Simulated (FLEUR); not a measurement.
Convergence tests of two settings on Ta (Im-3m, 1 atom in the cell)

```xyz
1
Lattice="-1.6583 1.6583 1.6583 1.6583 -1.6583 1.6583 1.6583 1.6583 -1.6583" Properties=species:S:1:pos:R:3 pbc="T T T"
Ta     0.0000     0.0000     0.0000
```

Base method: PBE, all-electron FLAPW (FLEUR), scalar-relativistic valence in FLEUR.

Base settings: Kmax = 4 1/bohr; GmaxXC = 20 1/bohr; xcFunctional = pbe; jspins = 1; l_soc = F; mode = hist; fermiSmearingEnergy = 0.00367493 Htr; mesh (inpgen div1-3) = 6 6 6; inpgen gamma flag = true; Gmax = 20 1/bohr.

Core times come from one kind of shared machine, to one figure; runs under 30 s give none.

**The width of Fermi-Dirac smearing**

In this ladder: kpt_div = 10 10 10.

Narrow widths need finer meshes than wide ones, so the last steps can hold mesh noise.

Only quantities that move along the ladder and can be compared are tabulated; pressure and forces are left out, as mesh noise rules them at narrow widths.

```csv
fermiSmearingEnergy,free energy less the last step's (meV/atom),energy extrapolated to zero width less the last step's (meV/atom)
0.0367493 Htr,-1610.68,-114.89
0.0183747 Htr,-442.73,-50.08
0.0110248 Htr,-162.44,-13.17
0.00734986 Htr,-63.70,-1.99
0.00367493 Htr,0.00,0.00
```

Widest fermiSmearingEnergy that holds the energy extrapolated to zero width within 1 meV/atom: not settled: the last two steps still differ by 2.0 meV/atom, over half the tolerance, so the ladder does not show it.

Widest fermiSmearingEnergy that holds the free energy within 5 meV/atom: not settled: the last two steps still differ by 64 meV/atom, over half the tolerance, so the ladder does not show it.

The extrapolation to zero width removes most of the smearing's effect on the energy.

**The mesh under tetrahedron occupations**

In this ladder: mode = tetra; fermiSmearingEnergy = 0.0001 Htr.

Only quantities that move along the ladder and can be compared are tabulated.

```tsv
kpt_div	free energy less the last step's (meV/atom)	core time / last (rough)
6 6 6	189.98	–
7 7 7	141.36	–
9 9 9	97.48	–
11 11 11	65.61	–
14 14 14	40.94	0.2
17 17 17	25.95	0.2
21 21 21	13.98	0.3
26 26 26	5.55	0.7
32 32 32	0.00	1
```

Coarsest kpt_div that holds the free energy within 5 meV/atom: not settled: the last two steps still differ by 5.5 meV/atom, over half the tolerance, so the ladder does not show it.

On the base run: the starting cell has typed, rounded lattice constants, without a prior relaxation at this level. Its lattice was rescaled by up to half a per cent. Spin polarisation is off. Values depend on the basis (sphere radii, cutoffs, local orbitals), which need not be converged.

Left out of this page: 1 run of the series failed or unconverged.
